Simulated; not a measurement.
Point defect Zn on the C site in diamond

These are PBE, PAW (plane waves to 420 eV) values and carry that method's errors. A supercell of 64 sites (2×2×2 repeats of a cell of 8 atoms) was used; the energies come from a 2×2×2 shifted sampling of its zone. Site at the start: the C site. Finite-size correction: monopole term and site-potential alignment. Dielectric constants: PBE linear response of the host. Host gap at this level: 4.13 eV. These values are not converged in cell size to better than tenths of an eV. PBE underestimates the host's gap, which shifts levels and can delocalise carriers. Spin–orbit coupling is left out. Each state is the lowest found from its start. Charge +1 was started only at 1 μB: the quartet (3 μB), which three electrons in the defect's t2 level could favour, wasn't tried and may lie lower.

Formation energies E_f are given with the Fermi level at the valence-band maximum. Chemical conditions: host crystal and elements as references (Δμ(C) = 0.14 eV, Δμ(Zn) = 0.00 eV; Zn taken from its element, since no compound that bounds it was computed at this level; only phases computed here count, gases as isolated molecules at 0 K). Reference phases: C: graphite, Zn: hcp Zn.

Charges with a result: +1, 0, −1, −2. Others weren't obtained, and one of them could lie lower, also by skipping a charge.

| charge | moment (μB) | point group | largest move off a lattice site (Å) | image correction with alignment (eV) | E_f, host crystal and elements as references (eV) | above the lowest spin state run (eV) |
|---|---|---|---|---|---|---|
| +1 | 1.0 | near Td | 0.27 | 0.58 | 9.43 | 0.00 |
| 0† | 2.0 | – | 0.26 | 0.00 | 9.80 | 0.00 |
| 0 | not spin-polarised | near Td | 0.26 | 0.00 | 9.96 | 0.16 |
| −1 | 1.0 | near Td | 0.25 | 0.13 | 11.41 | 0.00 |
| −2 | not spin-polarised | Td | 0.24 | 1.03 | 14.05 | 0.00 |

† Not settled in this cell, so no level is given: charge 0: a level filled in part.

Point groups are those of the whole cell at tolerances of 0.03 and 0.1 Å ("near" where only the looser one holds); none is given for unsettled states.

Transition levels above the valence-band maximum: ε(−1/−2) = 2.64 eV. With a charge missing or unsettled, these needn't be thermodynamic levels.

Flagged in the runs: a doubtful potential alignment.

All states together cost very roughly 50 core-minutes.
